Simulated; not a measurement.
Here is the system:

```yaml
crystal:
  lattice:
    - [-0.04426, 2.83097, 2.83097]
    - [2.83097, -0.04426, 2.83097]
    - [2.83097, 2.83097, -0.04426]
  atoms:
    - { symbol: Ga, position: [0.99894, 0.99894, 0.99894] }
    - { symbol: As, position: [0.25106, 0.25106, 0.25106] }
```

These are r2SCAN with spin-orbit coupling, rigid bands (plane waves, PAW) values and carry that method's errors. Condition of this run: biaxial stress in (111) of -2.4 GPa (compression positive) (the target of the relaxation). Cell: cell and atoms relaxed with PBEsol, then loaded as said.

Task: Predict the hole conductivity mass (n e² τ/σ) at 300 K along the cubic axes x, y and z (from the diagonal elements of σ), and say how [111] compares with the directions across it.

Result: 0.25 mₑ along each cubic axis. These three are equal by symmetry, but the mass isn't isotropic: under this stress holes are much lighter along [111] than across it.

Task: Predict the electron conductivity mass (n e² τ/σ) at 300 K, by direction if it differs.

Result: 0.050 mₑ.

Task: And the band gap?

Result: 0.61 eV at this level; semilocal functionals usually fall short of the measured gap.

Rigid bands, one relaxation time for all states, no polarons. Geometry: cell and atoms relaxed with PBEsol.
